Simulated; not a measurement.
**Antifluorite Rb₂S**

Level of theory: PBEsol+SOC (plane waves, PAW).

Run with plane-wave cutoff 520 eV, 8×8×8 k mesh, Fermi–Dirac smearing 0.01 eV, PAW data made under PBE.

Cell (measured lattice):

```
Rb2S
1.0
    0.00000     3.82490     3.82490
    3.82490     0.00000     3.82490
    3.82490     3.82490     0.00000
Rb S
2 1
Direct
  0.25000   0.25000   0.25000
  0.75000   0.75000   0.75000
  0.00000   0.00000   0.00000
```

- band gap = 2.02 eV (indirect)
- smallest direct gap on the k points sampled = 2.44 eV

Note: cell and atoms aren't relaxed at this level.

The computed numbers hold no vibrational or temperature effects.

It cost very roughly 60 core-seconds of CPU time.

The program is an electronic-structure code.
